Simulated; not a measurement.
A 53-atom cell of Mo vacancy + Zr on the Mo site in bcc Mo, charge 0, off equilibrium (a step of a relaxation). Level of theory: PBE, PAW (plane waves to 420 eV). 4×4×4 shifted k-points, no spin polarisation. The relaxation began from host sites. No random moves were made, so the site's symmetry is held.

```
53
Lattice="9.482 0.000 0.000 0.000 9.482 0.000 0.000 0.000 9.482" Properties=species:S:1:pos:R:3 pbc="T T T"
Zr     1.434     1.434     1.434
Mo    -0.037    -0.037     3.222
Mo     1.579     1.579     4.687
Mo     0.006     0.006     6.380
Mo     1.613     1.613     7.825
Mo    -0.037     3.222    -0.037
Mo     1.579     4.687     1.579
Mo    -0.041     3.182     3.182
Mo     1.561     4.742     4.742
Mo    -0.001     3.166     6.320
Mo     1.586     4.768     7.895
Mo     0.006     6.380     0.006
Mo     1.613     7.825     1.613
Mo    -0.001     6.320     3.166
Mo     1.586     7.895     4.768
Mo     0.020     6.333     6.333
Mo     1.567     7.934     7.934
Mo     3.222    -0.037    -0.037
Mo     4.687     1.579     1.579
Mo     3.182    -0.041     3.182
Mo     4.742     1.561     4.742
Mo     3.166    -0.001     6.320
Mo     4.768     1.586     7.895
Mo     3.182     3.182    -0.041
Mo     4.742     4.742     1.561
Mo     3.160     3.160     3.160
Mo     4.725     4.725     4.725
Mo     3.159     3.159     6.311
Mo     4.746     4.746     7.900
Mo     3.166     6.320    -0.001
Mo     4.768     7.895     1.586
Mo     3.159     6.311     3.159
Mo     4.746     7.900     4.746
Mo     3.167     6.325     6.325
Mo     4.740     7.907     7.907
Mo     6.380     0.006     0.006
Mo     7.825     1.613     1.613
Mo     6.320    -0.001     3.166
Mo     7.895     1.586     4.768
Mo     6.333     0.020     6.333
Mo     7.934     1.567     7.934
Mo     6.320     3.166    -0.001
Mo     7.895     4.768     1.586
Mo     6.311     3.159     3.159
Mo     7.900     4.746     4.746
Mo     6.325     3.167     6.325
Mo     7.907     4.740     7.907
Mo     6.333     6.333     0.020
Mo     7.934     7.934     1.567
Mo     6.325     6.325     3.167
Mo     7.907     7.907     4.740
Mo     6.340     6.340     6.340
Mo     7.908     7.908     7.908
```

### Question
Which atoms (counted from 1) feel the largest forces, and how much energy is released by the end of this relaxation?

### Answer

```csv
atom,Fx,Fy,Fz,size (eV/Å)
Mo5,-0.06,-0.06,0.25,0.27
Mo13,-0.06,0.25,-0.06,0.27
Mo37,0.25,-0.06,-0.06,0.27
Mo8,0.20,-0.12,-0.12,0.27
Mo24,-0.12,-0.12,0.20,0.27
Mo20,-0.12,0.20,-0.12,0.27
Mo6,-0.17,0.07,-0.17,0.25
Mo18,0.07,-0.17,-0.17,0.25
Mo2,-0.17,-0.17,0.07,0.25
```
Relaxation lowers the energy by 0.040 eV.
